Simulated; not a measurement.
A geometry from early in the relaxation of SiH2 on the (111) surface of germanium (H on every top atom; a constructed slab, bottom: 1 H on 1 bottom sites), one in a cell of 57 Å², started at the site 'bridge H-H (span 4.1 Å)'.

```xyz
43
Lattice="8.1459 0.0000 0.0000 -4.0729 7.0545 0.0000 0.0000 0.0000 33.0000" Properties=species:S:1:pos:R:3 pbc="T T T"
Ge     0.0000     0.0000    11.0960
Ge    -2.0365     3.5273    11.0960
Ge     4.0729     0.0000    11.0960
Ge     2.0365     3.5273    11.0960
Ge     0.0000     2.3515    11.9274
Ge    -2.0365     5.8788    11.9274
Ge     4.0729     2.3515    11.9274
Ge     2.0365     5.8788    11.9274
Ge     0.0000     2.3515    14.4042
Ge    -2.0365     5.8788    14.4042
Ge     4.0729     2.3515    14.4042
Ge     2.0365     5.8788    14.4042
Ge     2.0365     1.1758    15.2290
Ge     0.0000     4.7030    15.2290
Ge     6.1094     1.1758    15.2290
Ge     4.0729     4.7030    15.2290
Ge     2.0099     1.1681    17.7231
Ge    -0.0184     4.6982    17.7199
Ge     6.0834     1.1628    17.7195
Ge     4.0482     4.7097    17.7135
Ge    -0.0282     0.0004    18.5700
Ge    -2.0657     3.5217    18.5171
Ge     4.0408    -0.0102    18.5668
Ge     2.0188     3.5232    18.5467
Ge    -0.0224     0.0279    21.0860
Ge    -2.0821     3.5131    20.9943
Ge     4.0460     0.0009    21.0659
Ge     2.0368     3.5445    21.0319
Ge    -0.0159     2.4052    21.8252
Ge    -2.0728     5.8581    21.8442
Ge     4.0471     2.3511    21.8294
Ge     2.0145     5.8864    21.8426
H      0.0000     0.0000     9.5387
H     -2.0365     3.5273     9.5387
H      4.0729     0.0000     9.5387
H      2.0365     3.5273     9.5387
H     -0.0716     2.5476    23.4113
H     -2.0473     5.7142    23.4512
H      4.0893     2.3815    23.3837
H      2.0052     5.8616    23.3994
Si     1.3724     0.6891    23.9565
H      2.3045     0.8486    25.1826
H      0.1365     0.2070    24.7951
```

Set-up: 43 atoms, 13.8 Å thick at the start with caps and adatoms under the adsorbate (thin: gaps and levels are the slab's own); mesh 3x3x1; 0.01 eV smearing; dipole correction on; one frame; no symmetry held; no spin, no spin-orbit, no U, no dispersion correction.

Q: Which of the free atoms feel forces over three tenths of the largest with PBE, and what are they? Held atoms (counted from 1): 1, 2, 3, 4, 5, 6, 7, 8, 9, 10, 11, 12, 13, 14, 15, 16, 33, 34, 35, 36.

A: 

| atom | Fx (eV/Å) | Fy | Fz |
|---|---|---|---|
| H43 | 0.43 | 0.00 | -0.48 |
| Si41 | -0.02 | -0.19 | 0.35 |
| Ge30 | 0.03 | 0.23 | -0.06 |
| H38 | -0.05 | 0.10 | 0.19 |
| Ge29 | 0.03 | 0.02 | 0.20 |
| H42 | -0.06 | -0.11 | -0.16 |
| H37 | -0.08 | 0.02 | -0.17 |
